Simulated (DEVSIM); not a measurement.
Structure: abrupt GaP p-n junction, at 300 K.

```
layer (left to right)  material  thickness (μm)  Nd (cm⁻³)  Na (cm⁻³)  τn (s)  τp (s)
---------------------  --------  --------------  ---------  ---------  ------  ------
1                           GaP           0.270          -     6.9e18  5.7e-7  5.7e-7
2                           GaP             110     1.9e17          -  5.7e-7  5.7e-7
```

Left contact: ohmic. Right contact: ohmic. Voltage is applied to the left contact. Recombination: SRH at mid-gap. Mobility is μmin + (μ − μmin)/(1 + (N/Nref)^α).

This is a model device: material constants are rounded textbook-type values typed into the input, and sizes, dopings and lifetimes were drawn at random. Values at 300 K.

```csv
parameter,GaP
gap (eV),2.26
affinity (eV),3.8
permittivity,11.1
Nc (cm⁻³),1.8e19
Nv (cm⁻³),1.9e19
μn (cm²/Vs),250
μp (cm²/Vs),150
"μn,min",10
"μp,min",10
"Nref,n",4.4e18
"Nref,p",1e18
αn,0.8
αp,0.85
```

DEVSIM, 1D drift-diffusion, Boltzmann statistics, complete ionisation; no tunnelling, impact ionisation, image-force lowering or self-heating.

The minority lifetime in layer 2 was swept, all else fixed.

```csv
minority lifetime in layer 2 (s),dark forward voltage at 1 A/cm² (V),dark forward voltage at 100 A/cm² (V)
1.7e-8,1.865,2.150
5.7e-8,1.877,2.152
1.7e-7,…,2.153
5.7e-7,1.894,2.149
1.7e-6,1.899,2.140
5.7e-6,1.903,2.128
1.7e-5,1.905,2.120
```

**Question.** What belongs in the gaps?

**Answer.** 
- 1.7e-7, dark forward voltage at 1 A/cm² (V): 1.886
